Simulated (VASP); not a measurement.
Li2Se: energy against strain

Li2Se (antifluorite, Fm-3m, 17.624 Å³/atom and stress up to 0.23 GPa in the relaxed cell, cube axes along x, y and z) under a strain ε along a cube axis (axis z), the other axes held. PBEsol in VASP (plane waves, PAW), 600 eV, 10×10×10 Γ-centred mesh, Gaussian smearing 0.05 eV; ions are relaxed, or left where forces stay under 0.02 eV/Å, within the symmetry of each cell.

Here s stands for strain and y for E less E0.

| strain (%) | E less E0 (meV/atom) |
|---|---|
| -1.50 | 0.68 |
| -1.00 | 0.26 |
| -0.50 | 0.04 |
| 0.00 | 0.00 |
| 0.50 | 0.15 |
| 1.00 | 0.48 |
| 1.50 | 0.99 |
| 3.00 | ? |

Fit y of the 7 rows that show it with a parabola. Least squares gives y = 0.001 + 0.1057·s + 0.3705·s². Residuals (row less fit): 0.004, -0.006, -0.001, -0.001, 0.004, 0.003, -0.003; standard error 0.004 (degrees of freedom: 4). Twice the quadratic coefficient over the volume, 2 × 0.3705 meV × 10⁴ × 0.1602 / 17.624 Å³, is the elastic constant C11 = 67.4 ± 0.4 GPa (± standard error of the fit, which holds the terms cut off).

Problem. Estimate the missing y (s = 3.00); what did the run itself give?

Solution. y = 0.001 + 0.1057 × 3.0 + 0.3705 × 3.0² = 3.653 meV/atom. The calculation gives 3.59 meV/atom, 0.063 meV/atom below the prediction (1.8 % of the range of y in the table). The row lies outside the fitted rows, so this is an extrapolation. The scatter of the fitted rows lies at the last printed digit.

A polynomial of degree 3 through the 12 other runs of the series gives 3.59 there, so most of the miss is curvature that the fit leaves out. Rows are the converged runs of the series near zero and its far end, less any whose ions stayed unrelaxed beside relaxed ones; series whose fitted rows scatter by over a few per cent of the range, as at a crossing or softening among them, aren't shown in this form. Most that stay on the fit to the last digits aren't either.
